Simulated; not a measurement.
Base system: TiS2 in the CdI2 type structure (space group P-3m1, No. 164; a = 3.298 Å, c = 5.341 Å; layered, stacked along the Cartesian z axis).

Structures relaxed with PBEsol-D3(BJ)/PAW, no spin-orbit coupling.

Base:

Simulated powder pattern, Co Kα, λ = 1.79026 Å (kinematic, ideal powder, no thermal factors, no anomalous dispersion; the 14 strongest lines at most, above 2 %, up to 2θ = 90°):

| 2θ (°) | I/Imax (%) | hkl |
|---|---|---|
| 19.30 | 34 | (001) |
| 36.53 | 2.5 | (100) |
| 41.64 | 100 | (011) |
| 54.63 | 47 | (102) |
| 60.37 | 4.4 | (003) |
| 65.75 | 26 | (110) |
| 69.24 | 5.5 | (111) |
| 72.67 | 12 | (103) |
| 80.91 | 13 | (201) |
| 84.20 | 3.8 | (004) |

It is then changed as follows: Hf takes the place of Ti on all its sites; the structure is relaxed again.

### Question
How do the reflections move or split?

### Answer

Simulated powder pattern, Co Kα, λ = 1.79026 Å (kinematic, ideal powder, no thermal factors, no anomalous dispersion; the 14 strongest lines at most, above 2 %, up to 2θ = 90°):

```csv
2θ (°),I/Imax (%),hkl
18.47,82,(001)
33.88,41,(100)
37.45,6.4,(002)
38.86,100,(011)
51.38,57,(102)
57.57,5.8,(003)
60.62,23,(110)
63.95,21,(111)
68.50,18,(103)
73.47,6.9,(112)
74.37,16,(201)
83.41,15,(022)
88.46,12,(113)
89.67,7.1,(014)
```

The indices refer to each structure's own conventional cell; one index is shown for lines that coincide.

Stability against distortions was not tested. The final runs are not spin-polarised.
